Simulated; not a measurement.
Band offset of KF/AgCl (001) on KF by the potential line-up, from a (001) superlattice of 6 layers of KF and 6 of AgCl (both in the rock salt type), in-plane lattice that of KF; the cell holds K6F6Ag6Cl6. Offsets are the edge of AgCl less that of KF.

Values marked by level come from PBE (plane waves to 420 eV, PAW); HSE06 (plane waves to 420 eV, PAW). Geometries and values that name no level are of the first. Spin–orbit coupling is left out; PBE gaps are too small against experiment. Its k-point mesh 6×6×1, Fermi–Dirac width 0.01 eV. HSE06 ran on meshes of its own (5×5×4); its edges and gaps are taken over the mesh and over extra points off it, mostly where PBE has its edges.

| quantity (eV) | KF | AgCl |
|---|---|---|
| valence edge over the bulk's mean potential (HSE06) | -3.119 | 1.169 |
| conduction edge over the same (HSE06) | 4.825 | 3.313 |

In the superlattice the mean electrostatic potential energy in AgCl lies -1.230 eV against that in KF (PBE).

Problem. Work out the offsets and the type of alignment.

Solution. Valence: 1.169 − (-3.119) + (-1.230) = +3.06 eV. Conduction: 3.313 − (4.825) + (-1.230) = -2.74 eV. The junction is type I (straddling).
